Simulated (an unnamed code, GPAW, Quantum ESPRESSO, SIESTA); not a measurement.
# a sheet of PbO (4 atoms in the cell) computed with different codes at matched settings

Self-consistent single point, at a second geometry (atoms moved at random). First geometry:

```yaml
crystal:
  lattice:
    - [3.91851, 0.00000, 0.00000]
    - [0.00000, 3.91851, 0.00000]
    - [0.00000, 0.00000, 16.36593]
  atoms:
    - { symbol: Pb, position: [0.50000, 0.00000, 0.57228] }
    - { symbol: Pb, position: [0.00000, 0.50000, 0.42772] }
    - { symbol: O, position: [0.00000, 0.00000, 0.50000] }
    - { symbol: O, position: [0.50000, 0.50000, 0.50000] }
```

Second geometry:
```
CELL_PARAMETERS angstrom
      3.91851     0.00000     0.00000
      0.00000     3.91851     0.00000
      0.00000     0.00000    16.36593
ATOMIC_POSITIONS crystal
  Pb 0.48959 0.00120 0.57479
  Pb 0.00067 0.49717 0.42715
  O  0.00432 0.99574 0.49942
  O  0.50541 0.50588 0.49864
```

Shared settings, as the unnamed code writes them: kpoints.mp_grid.grid = 6 6 1; scf.occupations.method = gaussian; scf.occupations.width = 0.1 eV. Potentials and cutoffs stand in the table.

```csv
code,model,ΔF from the first geometry (meV/atom),largest force (eV/Å),gap on the mesh (eV),cutoff
GPAW,"PBE, GPAW PAW datasets PBE (gpaw-data 1.0.1)",-3.2,0.970,–,900 eV
unnamed code,"PBE, PAW files",-4.1,1.049,2.773,420 eV
Quantum ESPRESSO,"PBE, PseudoDojo standard norm-conserving (PBE) pseudopotentials",-3.7,1.022,2.767,85 Ry
SIESTA,"GGA PBE, numerical atomic orbitals DZP, PseudoDojo PBE standard norm-conserving potentials (rewritten from UPF to PSML)",-6.0,1.316,2.974,grid 350 Ry
```

Size of the force on each atom (eV/Å): Sizes of forces hide their directions.

| code | Pb1 | Pb2 | O3 | O4 |
|---|---|---|---|---|
| GPAW | 0.311 | 0.970 | 0.422 | 0.524 |
| unnamed code | 0.361 | 1.049 | 0.428 | 0.528 |
| Quantum ESPRESSO | 0.350 | 1.022 | 0.431 | 0.528 |
| SIESTA | 0.564 | 1.316 | 0.496 | 0.590 |

A dash marks a value that a program does not give, or that is left out as unsure.

No gap is tabulated for GPAW: it is not read from that output, or partly filled or unconverged empty levels leave it unsure.

Gaps are read on the mesh.

On the unnamed code's run: spin-orbit coupling is off.

The spread over the programs that give each value: ΔF from the first geometry within 2.8 meV/atom; largest force within 0.346 eV/Å; gap on the mesh within 0.207 eV.

SIESTA uses small atom-centred bases, whose incompleteness enters pressures, forces and empty levels differently from a plane-wave cutoff. In the gap, SIESTA (by 0.204) lies more than 0.12 eV from the median of the plane-wave programs. In the force vectors, SIESTA (by 0.295) lies more than 0.08 eV/Å from the median of the plane-wave programs.

The starting cell was generated: these elements placed on a structure prototype, without a prior relaxation; it need not be a known phase or ordering of this composition. Its lattice was rescaled in the plane by a random factor within 2.5 % of one. For this run, on top of that: atoms moved at random.

Left out of this page: CP2K (unsound by tests on forces, stress, charge or solver warnings).

Keys are those of the unnamed code.
